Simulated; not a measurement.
A computed series for BaTiO3: response to strain

The reference is BaTiO3 (space group Amm2, No. 38).

```xyz
5
Lattice="3.9709 0.0000 0.0000 0.0000 2.8920 2.9178 0.0000 -2.8920 2.9178" Properties=species:S:1:pos:R:3 pbc="T T T"
Ba     0.0000     0.0000     0.0495
Ti     1.9854     0.0000     3.0624
O      1.9854     1.3968     4.2683
O      1.9854    -1.3968     4.2683
O      0.0000     0.0000     2.8234
```

Cartesian axes are those of the cell as printed.

Strains are applied to the cell and any free atomic positions relax; under biaxial strain the out-of-plane vector relaxes too; under stress the whole cell relaxes.

Levels (PAW, earlier PAW set): PBE (420 eV, scalar-relativistic without spin-orbit coupling); r2SCAN (500 eV, spin-orbit coupling left out).

The base cell above is that of PBE; each level relaxes its own structures.

| case | shift of the gap caused by the change, PBE | shift of the gap caused by the change, r2SCAN |
|---|---|---|
| biaxial strain +0.65 %, plane normal [001], relaxed out of plane | 0.00 eV | 0.00 eV |
| biaxial strain +0.66 %, plane normal [001], relaxed out of plane | 0.00 eV | 0.00 eV |
| isotropic strain +3.85 % | +0.25 eV | (withheld) |
| uniaxial strain ε_xx = −2.56 % | +0.04 eV | +0.04 eV |
| uniaxial strain ε_xx = +4.23 % | -0.04 eV | -0.05 eV |
| uniaxial strain ε_zz = +0.68 % | +0.04 eV | (withheld) |
| tensor shear ε_yz = +1.00 % | -0.08 eV | (withheld) |
| uniaxial stress, 3 GPa tension along x | -0.10 eV | -0.08 eV |

Question: What belongs in the blanks?

Answer: 
- isotropic strain +3.85 %, shift of the gap caused by the change, r2SCAN: +0.29 eV
- uniaxial strain ε_zz = +0.68 %, shift of the gap caused by the change, r2SCAN: +0.04 eV
- tensor shear ε_yz = +1.00 %, shift of the gap caused by the change, r2SCAN: -0.11 eV

The two levels differ by at most about 0.04 eV. They put the cases in nearly the same order, but the shear and the tension along x change places: PBE lowers the gap more under the tension, r2SCAN under the shear.

The mirror plane normal to x was kept throughout, so Ti could not move off centre along x, as it tends to do in BaTiO3, above all when the cell is stretched along x. The shifts hold for this constrained structure, and its stability under load was not tested. The final runs are not spin-polarised. This is not the structure that BaTiO3 has at room temperature and ambient pressure.
